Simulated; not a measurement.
Base system: Eu in the bcc (W type) structure (space group Im-3m, No. 229; ferromagnetic).

```
CELL_PARAMETERS angstrom
     -2.19193     2.19193     2.19193
      2.19193    -2.19193     2.19193
      2.19193     2.19193    -2.19193
ATOMIC_POSITIONS crystal
  Eu 0.00000 0.00000 0.00000
```

Cartesian axes are those of the cell as printed.

All numbers come from an electronic-structure code, PBE, PAW, cutoff 420 eV, no SOC.

Free-standing slabs (1 atom(s) a layer) normal to [110] with 15 Å of vacuum; in-plane cell held at bulk.

One change was made to it. Results:

| quantity | base | after |
|---|---|---|
| largest site moment | 7.01 μB | 7.07 μB |
| shortest interatomic distance | 3.797 Å | 3.729 Å |
| band gap | zero | zero |

### Question
Which of these changes matches the shifts?
(A) 1 layer
(B) 2 layers
(C) 4 layers

### Answer
C, 4 layers. For comparison, the shortest interatomic distance in the other runs: 1 layer gives 3.797 Å; 2 layers gives 3.670 Å.

The magnetic state is the one reached from the starting moments; the real material's order can differ, and small cells can't hold many antiferromagnetic ones. The state of the 4f shell was not checked for lower solutions. No phonon test of stability was made.
